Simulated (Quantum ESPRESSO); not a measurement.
Quantum ESPRESSO 7.5, DFT, PBE, plane waves, PseudoDojo 0.5 standard norm-conserving PBE (local tails restored to the Coulomb form): 3C-SiC, 2 atoms. Basis and mesh were picked for this test and aren't claimed converged.

```fortran
&CONTROL
  calculation = 'scf'
  pseudo_dir = './pseudo'
  outdir = './out'
  tprnfor = .true.
  tstress = .false.
/
&SYSTEM
  ibrav = 0
  nat = 2
  ntyp = 2
  ecutwfc = 82.0
  ecutrho = 328.0
  occupations = 'fixed'
  nosym = .true.
  noinv = .true.
/
&ELECTRONS
  conv_thr = 2e-09
/
ATOMIC_SPECIES
Si 28.0850 Si.upf
C 12.0110 C.upf
CELL_PARAMETERS angstrom
  0.000000000000   2.180000000000   2.180000000000
  2.180000000000   0.000000000000   2.180000000000
  2.180000000000   2.180000000000   0.000000000000
ATOMIC_POSITIONS crystal
Si   0.000000000000   0.000000000000   0.000000000000
C   0.250000000000   0.250000000000   0.250000000000
K_POINTS automatic
10 10 10 0 0 0
```

```bash
OMP_NUM_THREADS=1 mpirun -np 16 pw.x -nk 16 -in pw.in
```

The program reports k-points computed: 1000, bands: 4, electrons: 8, G-vectors of the density: 14163, FFT grid: 36×36×36.

Hardware: Intel Xeon 6 (Granite Rapids), 96 cores on 1 socket, 2 hardware threads a core, 3 L3 cache groups, 3 NUMA nodes.

On 16 ranks this takes 8.1 s. Each time is the median wall time of two to five repeats, run one at a time on the otherwise empty machine; start-up is included. Processes are pinned to neighbouring cores unless said otherwise. Build: conda-forge: Open MPI 5.0, OpenMP, OpenBLAS 0.3.34 (pthreads), FFTW, ScaLAPACK, ELPA. Other compilers and libraries give other times. Scratch files lie in a memory file system.

### Question
Make this run faster without changing its result beyond 1.0 meV/atom in energy. Keep to 16 cores.

### Answer
One answer among several that fit: going from nosym = true to nosym = false (default), one of the fastest among the values tried that keep the result.

```diff
-  nosym = .true.
```

Time: 8.1 s to 1.6 s (5.0× as fast). The largest move is in FFTs of H·ψ (vloc_psi): 3.9 s to 0.35 s. SCF iterations go from 13 to 10. These two results differ by: energy under 0.001 meV/atom. Others tried: nosym = false and noinv = false (both default) (1.7 s); nosym = true and noinv = false (4.8 s). Launch, exit and the like take 0.58 s of the 1.6 s.
